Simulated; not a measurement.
## Unnamed-code run on TiHg (P4mm, 2 atoms in the cell): self-consistent single point

Method: PBEsol, default PAW files made with PBE (plane waves; the unnamed code).

Input:

Unnamed-code input:
```yaml
crystal:
  lattice:
    - [3.024597, 0.000000, 0.000000]
    - [0.000000, 3.024597, 0.000000]
    - [0.000000, 0.000000, 4.113453]
  atoms:
    - { symbol: Ti, position: [0.500000, 0.500000, 0.512155], spin: 1.0 }
    - { symbol: Hg, position: [0.000000, 0.000000, 0.000000] }
basis:
  ecutwfc: 420.0
kpoints:
  mp_grid:
    grid: [11, 11, 8]
hamiltonian:
  xc: pbesol
  pseudopotentials:
    kind: paw
magnetization:
  spin_polarized: true
scf:
  occupations:
    method: fermi_dirac
    width: 0.1
output:
  forces: true
  eigenvalues: true
  stress: true
```

Output (repeated stretches shortened):

```
WARN dft: RAYON_NUM_THREADS=1 ignored (pool sized by the plan → 1); use --threads N
Pseudopotentials: kind: paw
Pseudopotential: Ti, paw, valence charge 12
Pseudopotential: Hg, paw, valence charge 20
Crystal: 2 atoms, lattice volume = 37.631 Å³
Basis set: ecut = 420 eV, 733 PW (Γ), exchange–correlation on 48×48×60 points (8 copies of the dense FFT grid, shifted against one another)
Bands: 21, of which v1, the nominal top of the filled ones, is band 16 counted from 1 (15 counted from 0)
Symmetry: 8 space group operations
Space group: P4mm (ITA 99), of the structure as read, at distance tolerance 3.4e-5 Å
Magnetic group: BNS 99.163 (UNI 823), of the structure as read, at distance tolerance 3.4e-5 Å
k-points: 105 of 968 (time reversal used)
PAW frozen core: Ti, regenerated for the run's functional, and the local potential with it
PAW frozen core: Hg, regenerated for the run's functional, and the local potential with it
Initial density: superposition of atomic densities (chi_scale 0.1, normalization cell)
Starting moments: Σ|m| = 1 μB on 1 of 2 sites
Initial wavefunctions: pseudopotential atomic-orbital guess
Eigensolver: davidson
Functional: x = pbesol(κ = 0.804, μ = 0.12345679012345678), c = pbesol(β = 0.046)
SCF iter   1: F=—  HF=-16142.939594 eV  |F-HF|=—  |Δ(HF+E_count)|=         —  Δρ=4.75e-2 (↑4.75e-2 ↓4.11e-2)  dr2=2.69e0  dr2_m=2.78e-1  M=0.279 μB ∫|m|=0.290 μB  β_m=0.30  ethr=3.10e-3  ⟨swp⟩=4.1  Hψ=15916  notcnv=0
Mixer restart at iter 1: flushing history
all-band conjugate gradients solve this SCF's bands
preconditioner: auto → Kerker (q_TF=auto, 2.656 Å⁻¹)
spin=Collinear: Kerker preconditioning applied to the charge; magnetization (m = ρ↑ − ρ↓) channel mixes plain (no charge-response kernel on spin).
SCF iter   2: F=—  HF=-16142.556870 eV  |F-HF|=—  |Δ(HF+E_count)|=   3.83e-1  Δρ=3.17e-2 (↑3.17e-2 ↓2.83e-2)  dr2=1.34e0  dr2_m=1.36e-1  M=0.281 μB ∫|m|=0.289 μB  β_m=0.60  ethr=3.10e-3  ⟨swp⟩=2.0  Hψ=6965  notcnv=0
SCF iter   3: F=—  HF=-16142.219977 eV  |F-HF|=—  |Δ(HF+E_count)|=   3.37e-1  Δρ=6.52e-3 (↑5.89e-3 ↓6.52e-3)  dr2=1.05e-1  dr2_m=2.31e-3  M=0.248 μB ∫|m|=0.252 μB  β_m=0.80  ethr=3.10e-3  ⟨swp⟩=2.0  Hψ=7125  notcnv=0
SCF iter   4: F=—  HF=-16142.187002 eV  |F-HF|=—  |Δ(HF+E_count)|=   3.30e-2  Δρ=2.42e-3 (↑1.64e-3 ↓2.42e-3)  dr2=5.27e-3  dr2_m=2.45e-4  M=0.226 μB ∫|m|=0.228 μB  β_m=0.90  ethr=3.27e-4  ⟨swp⟩=2.0  Hψ=6839  notcnv=0
SCF iter   5: F=—  HF=-16142.192449 eV  |F-HF|=—  |Δ(HF+E_count)|=   5.45e-3  Δρ=8.66e-4 (↑7.21e-4 ↓8.66e-4)  dr2=4.97e-4  dr2_m=1.03e-4  M=0.243 μB ∫|m|=0.245 μB  β_m=0.95  ethr=1.65e-5  ⟨swp⟩=2.0  Hψ=7731  notcnv=0
SCF iter   6: F=—  HF=-16142.192362 eV  |F-HF|=—  |Δ(HF+E_count)|=   8.70e-5  Δρ=6.27e-4 (↑4.21e-4 ↓6.27e-4)  dr2=8.80e-5  dr2_m=8.41e-5  M=0.258 μB ∫|m|=0.260 μB  β_m=0.97  ethr=1.55e-6  ⟨swp⟩=2.0  Hψ=6778  notcnv=0
SCF iter   7: F=—  HF=-16142.192412 eV  |F-HF|=—  |Δ(HF+E_count)|=   5.04e-5  Δρ=6.62e-4 (↑6.62e-4 ↓3.36e-4)  dr2=8.53e-5  dr2_m=8.03e-5  M=0.280 μB ∫|m|=0.283 μB  β_m=0.99  ethr=2.75e-7  ⟨swp⟩=2.1  Hψ=7121  notcnv=0
   [... 2 lines left out ...]
SCF iter  10: F=—  HF=-16142.192714 eV  |F-HF|=—  |Δ(HF+E_count)|=   3.47e-5  Δρ=8.73e-5 (↑8.73e-5 ↓7.98e-5)  dr2=7.33e-6  dr2_m=3.70e-7  M=0.447 μB ∫|m|=0.452 μB  β_m=1.00  ethr=1.93e-7  ⟨swp⟩=2.3  Hψ=7643  notcnv=0
SCF iter  11: F=—  HF=-16142.192715 eV  |F-HF|=—  |Δ(HF+E_count)|=   1.25e-6  Δρ=2.50e-5 (↑2.50e-5 ↓2.28e-5)  dr2=1.29e-6  dr2_m=4.57e-9  M=0.437 μB ∫|m|=0.442 μB  β_m=1.00  ethr=2.29e-8  ⟨swp⟩=2.0  Hψ=6940  notcnv=0
SCF iter  12: F=—  HF=-16142.192715 eV  |F-HF|=—  |Δ(HF+E_count)|=   9.47e-8  Δρ=7.93e-6 (↑7.93e-6 ↓4.81e-6)  dr2=4.81e-8  dr2_m=3.38e-9  M=0.438 μB ∫|m|=0.443 μB  β_m=1.00  ethr=4.04e-9  ⟨swp⟩=2.4  Hψ=6461  notcnv=0
SCF iter  13: F=—  HF=-16142.192715 eV  |F-HF|=—  |Δ(HF+E_count)|=   1.21e-8  Δρ=3.35e-6 (↑2.96e-6 ↓3.35e-6)  dr2=1.81e-9  dr2_m=2.88e-9  M=0.437 μB ∫|m|=0.442 μB  β_m=1.00  ethr=1.50e-10  ⟨swp⟩=2.0  Hψ=7114  notcnv=0
SCF iter  14: F=—  HF=-16142.192715 eV  |F-HF|=—  |Δ(HF+E_count)|=   4.80e-9  Δρ=1.32e-6 (↑7.89e-7 ↓1.32e-6)  dr2=5.09e-10  dr2_m=3.08e-10  M=0.438 μB ∫|m|=0.442 μB  β_m=0.96  ethr=5.65e-12  ⟨swp⟩=3.0  Hψ=7839  notcnv=0
SCF iter  15: F=-16142.192715 eV  HF=-16142.192715 eV  |F-HF|=4.73e-11  |Δ(HF+E_count)|=  8.66e-10  Δρ=2.56e-7 (↑1.79e-7 ↓2.56e-7)  dr2=6.36e-11  dr2_m=4.13e-12  M=0.437 μB ∫|m|=0.442 μB  ethr=1.59e-12  ⟨swp⟩=1.0  Hψ=12467  notcnv=0
SCF 1 converged in 15 iterations: F = -16142.192715 eV  dr2 = 6.36e-11
SCF converged after 15 iterations
Magnetization: 0.4374 μB (16.2187 up, 15.7813 down)
Absolute magnetization: 0.4425 μB (∫|ρ↑−ρ↓|, with the PAW one-centre terms)
Spin contamination: 0.0077 ħ² per cell (⟨S²⟩ above its minimum at these occupations)
Per-site moments (μB) at R_I (Å): [(0.34879490494132015, 1.2097612117727616), (0.006904260524796846, 1.2097612117727616)]
Free energy (F): -16142.192715 eV
Harris-Foulkes:  -16142.192715 eV  (|F-HF|=4.73e-11)
Internal energy: -16142.115310 eV  (E = F + TS)
E sigma→0 (E₀):  -16142.154012 eV
Entropy (-TS):   -0.077405 eV (-38.702 meV/atom)
Fermi energy:    15.911757 eV
--- Per-component energies (eV) ---
  E_band       = -506.309649
  E_kinetic    = 874.590158
  E_local      = -3198.964633  (includes V_loc(G=0)·N_el)
  E_nonlocal   = 83.312879
  E_hartree    = 1364.914495
  E_xc         = -316.596230
  E_vxc        = -384.509168  (∫ρ·V_xc dr)
  E_paw        = -10820.966020  (= ΣΔE_a)
  E_vpaw       = -610.568839  (= ΣTr[D̂ρ^β])
  E_aug_tail   = 0.000995  (compensation charges beyond the density's cutoff)
  E_ewald      = -4128.874990
  E_core_change = 0.468036  (= ΣΔE_core)
  E_smearing   = -0.077405  (= −TS)
  E_closure    = 0.000000  (closes the sum)
  Σ components = -16142.192715   (vs F -16142.192715, Δ=0.00e0)
--- Forces (eV/Å), atoms counted from 1 ---
  atom   1  Ti    -0.00000000     0.00000000    -0.22551385
  atom   2  Hg     0.00000000     0.00000000     0.22551322
  max |Σ_I F_I| component: 6.28e-7 eV/Å
--- Stress (GPa, compression-positive) ---
       -5.191143       0.000000      -0.000000
        0.000000      -5.191143       0.000000
       -0.000000       0.000000      -5.743444
  P = ⅓ Tr σ = -5.3752 GPa (-53.752 kbar)
  The stress holds the Pulay correction. Without it, at fixed plane waves, as pw.x and ABINIT print it: P = -5.4062 GPa
--- Band table (eV; the first three rows and the last of 210) ---
  k-point 0 ↑: bands = ["-99.5099", "-47.8679", "-47.8468", "-47.8468", "-41.1412", "-17.5912", "-17.3201", "-17.3201", "6.6323", "7.4703", "7.9342", "8.9898", "8.9898", "9.4570", "15.1495", "15.3641", "16.9030", "17.6841", "17.6841", "18.2167", "22.7710"]
  k-point 1 ↑: bands = ["-99.5099", "-47.8680", "-47.8468", "-47.8468", "-41.1411", "-17.5934", "-17.3202", "-17.3202", "6.7391", "7.4802", "8.0268", "8.9958", "8.9958", "9.4593", "14.8047", "15.1115", "16.7024", "17.5695", "17.5695", "18.2078", "23.7483"]
  k-point 2 ↑: bands = ["-99.5099", "-47.8683", "-47.8468", "-47.8468", "-41.1407", "-17.5988", "-17.3203", "-17.3203", "6.9891", "7.5041", "8.3450", "9.0104", "9.0104", "9.4647", "13.4371", "15.0205", "16.5222", "17.3167", "17.3167", "18.1863", "25.6207"]
  k-point 104 ↓: bands = ["-99.5015", "-47.8788", "-47.8788", "-47.8550", "-40.7881", "-17.2940", "-17.2042", "-17.2039", "7.6835", "8.1747", "8.1899", "9.2473", "10.0550", "13.9431", "14.0217", "14.4588", "17.3959", "17.6022", "19.0896", "21.0954", "21.4399"]…
```

The run converged in 15 iterations.

The starting cell comes from a database of computed structures (which also holds hypothetical and non-ambient phases and stackings), without a prior relaxation at this level. Its lattice was rescaled by up to half a per cent. One atom was moved a little off its site on purpose. Spin-orbit coupling is off. With one magnetic atom in the cell only a parallel order is possible. With a pressure of about -5 GPa the cell is away from its equilibrium volume at this level. The unnamed code's pressure includes its estimate of the finite-basis (Pulay) stress.
